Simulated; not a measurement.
# Step by step: surface energy of the Ir(100) slab, the mean of its two faces

This concerns the surface energy of the Ir(100) slab, the mean of its two faces. Reaction: 6 Ir (fcc) → cell A.

A: a slab of Ir (fcc, Fm-3m) cut along (100), 6 atoms, square cell of 2.74 Å (7.5 Å²), symmetry P4/nmm within 0.02 Å, 9.5 Å thick under 16 Å of vacuum, in-plane vectors held at the crystal's; planes from bottom to top: Ir × 6; all atoms within 0.5 Å of the crystal's sites, in a cell too small to show a reconstruction; spin state with PBE: run without spin.

The program with PAW potentials; structures come from PBE relaxations, nuclei static, no net charge. The program runs with its PAW set soft_1. A dispersion term (D3(BJ), or D4 for r2SCAN) was computed beside these levels and is taken off wherever the name lacks it. The runs are scalar-relativistic, without spin-orbit coupling.

Total energies of the cells in eV, at zero smearing width. They compare only within one column; the weights balance every element.

| cell | atoms | weight | PBE |
|---|---|---|---|
| A: Ir(100) slab | 6 | +1 | -71618.32637 |
| Ir (fcc) | 1 | −6 | -11936.83353 |

PBE: (-71618.32637) − 6 × (-11936.83353) = 2.6748 eV; dividing by 2 × 7.494 Å² and converting at 16.022 J/m² per eV/Å² gives 2.86 J/m².
